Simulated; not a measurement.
Levels about the gap of amorphous Si$_{24}$O$_{47}$H$_{2}$ (73 atoms in a cell of 1144 Å³, 2.07 g/cm³; zone centre alone, so wide bands show as single levels with stretches between that a denser mesh fills), at the geometry that PBE relaxed, where it gives -2.4 GPa on a denser mesh. The participation number counts the atoms over which a state spreads; weights are charges in smoothed Voronoi cells. The levels come from a single point, so bond lengths are those of that geometry. Method of the levels: PBE, scalar-relativistic without spin-orbit coupling. Sampling: the zone centre alone; Fermi-Dirac width 0.02 eV; no spin polarisation. The usual formal charges leave 4 electrons over, so the level spacing at the Fermi energy parts defect or band states and needn't be the band gap. At PBE the levels at both edges of the gap are localised (band-tail or defect states), and the nearest levels that spread over more than nine atoms lie 4.7 eV apart at the zone centre. The filled one of these is still rather localised, so this spacing is no mobility gap.

The cell was made by melting and quenching with the CHGNet potential and then relaxed with DFT. O atoms were pushed apart under 1.9 Å during the dynamics, to hinder bonds among them. The hot cell started wider than the set density and was brought back towards it in steps. It is the lowest in DFT energy of 2 quenches. It is a model cell: composition and starting density were chosen by hand, and all elements were melted together. No dispersion term was used. Its density started from a set value of 2.07 and ended at 2.07 g/cm³. The quench (nominally 200 K/ps over its main leg) was far faster than any real one, so the model tends to hold more defects than a real film. A cell of this size samples the disorder only roughly. The volume was held where the preparation left it, at a PBE pressure of -2.4 GPa (tension). Stress components on the final sampling reach 4.0 GPa.

| E - E(highest filled), eV | filling | participation number | largest on | weight O | weight Si | weight H |
|---|---|---|---|---|---|---|
| -1.48 | filled | 24.5 | O, 2 neighbours | 0.96 | 0.04 | 0.01 |
| -1.45 | filled | 25.4 | O, 2 neighbours | 0.95 | 0.04 | 0.01 |
| -1.39 | filled | 13.6 | O, 2 neighbours | 0.94 | 0.05 | 0.01 |
| -1.33 | filled | 8.9 | O, 2 neighbours | 0.92 | 0.05 | 0.03 |
| -1.08 | filled | 7.0 | O, 2 neighbours | 0.92 | 0.04 | 0.05 |
| -0.67 | filled | 9.3 | Si, 4 neighbours | 0.61 | 0.38 | 0.00 |
| 0.00 | filled | 2.5 | Si, 2 neighbours | 0.36 | 0.64 | 0.00 |
| 3.78 | empty | 2.2 | Si, 2 neighbours | 0.32 | 0.68 | 0.00 |
| 4.07 | empty | 59.6 | O, 2 neighbours | 0.68 | 0.30 | 0.02 |
| 4.87 | empty | 9.4 | Si, 4 neighbours | 0.42 | 0.56 | 0.02 |
| 5.33 | empty | 32.0 | Si, 2 neighbours | 0.60 | 0.40 | 0.01 |
| 5.43 | empty | 32.9 | Si, 4 neighbours | 0.61 | 0.38 | 0.01 |
| 5.59 | empty | 44.1 | Si, 4 neighbours | 0.63 | 0.37 | 0.01 |
| 5.64 | empty | 41.6 | Si, 4 neighbours | 0.58 | 0.41 | 0.01 |

Most localised among these is the empty level at +3.78 eV, on a Si atom, which has 2 neighbours (O 1.65 Å, O 1.69 Å).
